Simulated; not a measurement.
The starting structures come from a database of crystals and need not be the phases stable at ambient conditions.

Inside the gap of an insulator the Bloch states are evanescent, with a wavenumber k + iκ along the transport direction.

Here is the system:

```
GaF4H4N
1.0
    5.32329     0.00000     0.00000
    0.00000    12.84461     0.00000
    2.66164     6.42231     2.66164
Ga H N F
2 8 2 8
Direct
  0.00000   0.50000   0.00000
  0.00000   0.00000   0.00000
  0.50000   0.90777   0.77863
  0.50000   0.09223   0.22137
  0.72137   0.40777   0.77863
  0.27863   0.59223   0.22137
  0.50000   0.68640   0.22137
  0.50000   0.31360   0.77863
  0.27863   0.18640   0.22137
  0.72137   0.81360   0.77863
  0.50000   0.75000   0.00000
  0.50000   0.25000   0.00000
  0.13159   0.31579   0.36841
  0.86841   0.68421   0.63159
  0.50000   0.18421   0.63159
  0.50000   0.81579   0.36841
  0.00000   0.14470   0.00000
  0.00000   0.85530   0.00000
  0.00000   0.35530   0.00000
  0.00000   0.64470   0.00000
```

Space group of this cell: I4/mcm. The cell was relaxed by PBE-D3(BJ); by r2SCAN its mean pressure is -3.9 GPa.

Transport runs along the normal of the first two printed cell vectors, the (100) plane of the conventional cell.

The gap is the functional's own. No spin-orbit coupling. Mid-gap values are interpolated on the energy grid.

**Question.** Compute, with r2SCAN run with an electronic-structure code, the band gap and the smallest decay constant κ at mid-gap.

**Answer.** Gap 6.08 eV on a 12×12×12 mesh; κ = 0.495 1/Å, at the zone centre.
